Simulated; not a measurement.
```yaml
crystal:
  lattice:
    - [9.53410, -0.03015, -0.01363]
    - [-0.03015, 9.54380, 0.00952]
    - [-0.01363, 0.00952, 9.56272]
  atoms:
    - { symbol: In, position: [0.75005, 0.25026, 0.25015] }
    - { symbol: Ga, position: [0.24465, 0.74377, 0.75602] }
    - { symbol: Ga, position: [0.25105, 0.25109, 0.24581] }
    - { symbol: Ga, position: [0.75126, 0.75318, 0.75395] }
    - { symbol: Ga, position: [0.24991, 0.74486, 0.24552] }
    - { symbol: Ga, position: [0.74933, 0.25186, 0.74911] }
    - { symbol: Ga, position: [0.24757, 0.25106, 0.75169] }
    - { symbol: Ga, position: [0.75401, 0.75227, 0.24862] }
    - { symbol: In, position: [0.00297, 0.25466, 0.46927] }
    - { symbol: Ga, position: [0.49989, 0.75142, 0.96184] }
    - { symbol: Ga, position: [0.03637, 0.50488, 0.25019] }
    - { symbol: Ga, position: [0.54054, 0.00113, 0.75032] }
    - { symbol: Ga, position: [0.45890, 0.50103, 0.74985] }
    - { symbol: Ga, position: [0.96981, 0.99493, 0.24876] }
    - { symbol: In, position: [0.25600, 0.03236, 0.50158] }
    - { symbol: Ga, position: [0.74775, 0.54146, 0.99910] }
    - { symbol: Ga, position: [0.74580, 0.47200, 0.50322] }
    - { symbol: Ga, position: [0.24971, 0.95985, 0.00116] }
    - { symbol: Ga, position: [0.99871, 0.74909, 0.03835] }
    - { symbol: Ga, position: [0.50057, 0.25409, 0.53717] }
    - { symbol: Ga, position: [0.03630, 0.99600, 0.75702] }
    - { symbol: Ga, position: [0.53290, 0.50409, 0.24645] }
    - { symbol: Ga, position: [0.24315, 0.46605, 0.99993] }
    - { symbol: Ga, position: [0.75503, 0.96525, 0.50267] }
    - { symbol: Ga, position: [0.46730, 0.99591, 0.24475] }
    - { symbol: Ga, position: [0.95776, 0.50054, 0.75595] }
    - { symbol: Ga, position: [0.75767, 0.02998, 0.99643] }
    - { symbol: Ga, position: [0.24744, 0.53302, 0.49924] }
    - { symbol: In, position: [0.49652, 0.24743, 0.02785] }
    - { symbol: Ga, position: [0.99836, 0.74596, 0.53905] }
    - { symbol: In, position: [0.50336, 0.74771, 0.46580] }
    - { symbol: Ga, position: [0.00202, 0.24766, 0.96335] }
    - { symbol: O, position: [0.33675, 0.61526, 0.89183] }
    - { symbol: O, position: [0.84993, 0.10326, 0.38768] }
    - { symbol: O, position: [0.10831, 0.34288, 0.11296] }
    - { symbol: O, position: [0.61787, 0.85125, 0.62393] }
    - { symbol: O, position: [0.89747, 0.14849, 0.10917] }
    - { symbol: O, position: [0.37833, 0.65008, 0.62223] }
    - { symbol: O, position: [0.62048, 0.15214, 0.87318] }
    - { symbol: O, position: [0.11380, 0.65727, 0.38889] }
    - { symbol: O, position: [0.37810, 0.35030, 0.87501] }
    - { symbol: O, position: [0.89184, 0.83798, 0.38830] }
    - { symbol: O, position: [0.11964, 0.11175, 0.33256] }
    - { symbol: O, position: [0.60928, 0.61471, 0.84189] }
    - { symbol: O, position: [0.88506, 0.40777, 0.35015] }
    - { symbol: O, position: [0.38800, 0.88696, 0.83913] }
    - { symbol: O, position: [0.33426, 0.38148, 0.60652] }
    - { symbol: O, position: [0.84678, 0.88283, 0.11222] }
    - { symbol: O, position: [0.11081, 0.15228, 0.63140] }
    - { symbol: O, position: [0.61253, 0.66452, 0.11292] }
    - { symbol: O, position: [0.37718, 0.39442, 0.15452] }
    - { symbol: O, position: [0.88802, 0.88908, 0.66035] }
    - { symbol: O, position: [0.60517, 0.35477, 0.39160] }
    - { symbol: O, position: [0.11104, 0.83978, 0.89009] }
    - { symbol: O, position: [0.87866, 0.35207, 0.62467] }
    - { symbol: O, position: [0.38746, 0.83862, 0.10877] }
    - { symbol: O, position: [0.40228, 0.16094, 0.37837] }
    - { symbol: O, position: [0.88596, 0.65927, 0.88658] }
    - { symbol: O, position: [0.61776, 0.09444, 0.14475] }
    - { symbol: O, position: [0.10591, 0.60573, 0.66005] }
    - { symbol: O, position: [0.38057, 0.60308, 0.33825] }
    - { symbol: O, position: [0.88922, 0.11247, 0.84157] }
    - { symbol: O, position: [0.62462, 0.89712, 0.34061] }
    - { symbol: O, position: [0.10816, 0.38590, 0.84326] }
    - { symbol: O, position: [0.16525, 0.38984, 0.37767] }
    - { symbol: O, position: [0.66158, 0.88430, 0.89090] }
    - { symbol: O, position: [0.15547, 0.87301, 0.62030] }
    - { symbol: O, position: [0.65275, 0.39819, 0.11088] }
    - { symbol: O, position: [0.11533, 0.88268, 0.15921] }
    - { symbol: O, position: [0.60762, 0.39164, 0.66065] }
    - { symbol: O, position: [0.88651, 0.61311, 0.15586] }
    - { symbol: O, position: [0.39529, 0.11959, 0.66535] }
    - { symbol: O, position: [0.33599, 0.10682, 0.11809] }
    - { symbol: O, position: [0.83409, 0.61983, 0.61492] }
    - { symbol: O, position: [0.34362, 0.88039, 0.37122] }
    - { symbol: O, position: [0.83670, 0.38684, 0.89348] }
    - { symbol: O, position: [0.16196, 0.11143, 0.89293] }
    - { symbol: O, position: [0.66501, 0.61442, 0.37852] }
    - { symbol: O, position: [0.15523, 0.61398, 0.11226] }
    - { symbol: O, position: [0.66364, 0.12022, 0.60419] }
```

The mixing enthalpy is taken against the end members in the bixbyite type (which need not be the stable form of Ga2O3), relaxed in the same cell and mesh.

Method: PBE (plane waves to 420 eV, PAW). No spin–orbit coupling; PBE gaps are too small against experiment. Its k-point mesh 2×2×2 shifted by 0.5, 0.5, 0.5, Fermi–Dirac width 0.01 eV.

Give the composition and order of this alloy cell, and its volume, bond lengths, mixing enthalpy and gap.

A 80-atom cell of (In,Ga)2O3 started in the bixbyite structure, site fractions In 0.156, Ga 0.844, short-range order +0.05 among the nearest mixed sites (0 is random, a negative value favours unlike neighbours), space group P1 at the end.
- volume per atom: 10.88 Å³
- Ga–O bonds: 2.039 Å on average, from 1.936 to 2.171 (162)
- In–O bonds: 2.166 Å on average, from 2.091 to 2.211 (30)
- mixing enthalpy per site of the mixed sublattice: 56 meV
- departure of the mean lattice parameter from Vegard's line: under 0.15 %, inside the noise of the relaxations
- PBE gap over the mesh and listed points off it: 1.83 eV
